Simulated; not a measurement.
BeSe (F-43m), r2SCAN with spin-orbit coupling, rigid bands: band gap 2.98 eV, N_c = 1.89e19 cm⁻³ and N_v = 2.34e19 cm⁻³ at 300 K, conductivity masses of 0.355 mₑ (electrons) and 0.587 mₑ (holes). Take k_BT = 0.02585 eV.

Problem. A film of it is 5 nm thick. Estimate the confinement energies in an infinite well.

Solution. ħ²π²/(2m t²) = 0.376 eV·nm²/(m/mₑ × t²) gives 42.4 meV for electrons and 25.6 meV for holes, so the gap would widen to about 3.05 eV. Finite barriers and nonparabolic bands lower this, and with several valleys or bands the heaviest mass along the normal sets the lowest level, not this average.

Problem. Find the intrinsic carrier density and the intrinsic Fermi level.

Solution. n_i = √(N_c N_v) exp(−E_g/2k_BT) = 2.10e19 × exp(−57.64) = 2.0e-6 cm⁻³. The level lies (k_BT/2) ln(N_v/N_c) = 3 meV from mid-gap (positive towards the conduction band). Each 0.1 eV added to the gap lowers n_i by a factor of 6.9.

Problem. What thermal injection velocity √(2k_BT/πm) limits a ballistic channel?

Solution. 9.03e6 cm/s for electrons and 7.02e6 cm/s for holes, a ratio of √(m_h/m_e) = 1.29, for dilute carriers.

Rigid, parabolic bands with the computed gap; masses take one relaxation time for all states.
